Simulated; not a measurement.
Bader charge (e) of the atoms of the slab's upper half, from the top down, for a constructed model of the (111) surface of fcc Ag, a pseudomorphic layer of Ge in the host's stacking (bottom of the slab: a bare face, its two planes held).

Computed with PBE (plane waves to 420 eV, PAW).

Set-up: 7 atoms, 14.2 Å thick at the start with caps and adatoms; mesh 15x15x1; 0.1 eV smearing; dipole correction on; 2 atoms held, the rest relaxed; symmetry of the start imposed; no spin, no spin-orbit, no U. In PBE it is, or lies within 0.01 eV a 1x1 cell of, the lowest of the 2 structures of its composition computed so far; subsurface sites and larger cells were not tried.

```tsv
atom	depth (Å)	Bader charge (e)
Ge7	0.00	0.07
Ag6	2.35	-0.06
Ag5	4.76	0.00
Ag4	7.17	0.00
```
